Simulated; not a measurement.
We look at the formation energy of Ti2AlC (P6₃/mmc) from the elements. Reaction: C (graphite) + 2 Ti (hcp) + Al (fcc) → Ti2AlC (P6₃/mmc). A negative value means that the right-hand side lies lower. The value is per atom of the solid.

Ti2AlC (P6₃/mmc), 8 atoms in the cell; this is a cell whose start was taken from, or built on, an entry of a structure database, and that this text hasn't matched to a measured one; spin state with PBE: run without spin, k-point mesh 18×18×4 on the run's own vectors.
```
AlTi2C
1.0
    3.02893     0.00000     0.00000
   -1.51447     2.62313     0.00000
    0.00000     0.00000    13.56759
Ti Al C
4 2 2
Cartesian
  0.00000   1.74876   1.14663
  1.51447   0.87438  12.42096
  1.51447   0.87438   7.93043
  0.00000   1.74876   5.63717
  0.00000   1.74876  10.17570
  1.51447   0.87438   3.39190
  0.00000   0.00000   0.00000
  0.00000   0.00000   6.78380
```

C (graphite, P6₃/mmc), 4 atoms in the cell, k-point mesh 18×18×6 on the run's own vectors. Conventional cell: a = b = 2.4650 Å, c = 6.7411 Å, α = β = 90.00°, γ = 120.00°.

Ti (hcp, P6₃/mmc), 2 atoms in the cell; spin state with PBE: run without spin, k-point mesh 24×24×14 on the run's own vectors. Conventional cell: a = 2.8867 Å, b = 2.8867 Å, c = 4.5767 Å, α = 90.00°, β = 90.00°, γ = 120.00°.

Al (fcc, Fm-3m), 1 atom in the cell, k-point mesh 26×26×26 on the run's own vectors. Conventional cell: a = b = c = 3.9830 Å, α = β = γ = 90.00°.

Plane-wave PAW calculations with the program, its PAW set soft_1, cutoff 420 eV, 500 eV for r2SCAN. The structures are at rest with PBE+D3(BJ); other levels are single points on them. Neutral cells; Fermi-Dirac smearing of at most 0.10 eV in the solids, energies taken to zero width. The lattices are those relaxed with PBE+D3(BJ), so at other levels the solids can be strained, which adds to the spread. A dispersion term (D3(BJ), or D4 for r2SCAN) was computed beside these levels and is taken off wherever the name lacks it. Space groups of crystals are read within 0.01 Å. Static lattices, no vibrational contributions. Cells are local rest points, mostly with their start's symmetry.

Problem. Give the value at the level r2SCAN.

Solution. -0.80 eV/atom, for C (graphite) + 2 Ti (hcp) + Al (fcc) → Ti2AlC (P6₃/mmc).

Problem. How does the value move with the functional?

Solution. 
```csv
Method,value (eV/atom),less r2SCAN
PBE+D3(BJ),-0.73,0.07
r2SCAN+D4,-0.81,-0.01
```

The levels shown span 0.08 eV/atom, from r2SCAN+D4 (-0.81) to PBE+D3(BJ) (-0.73).
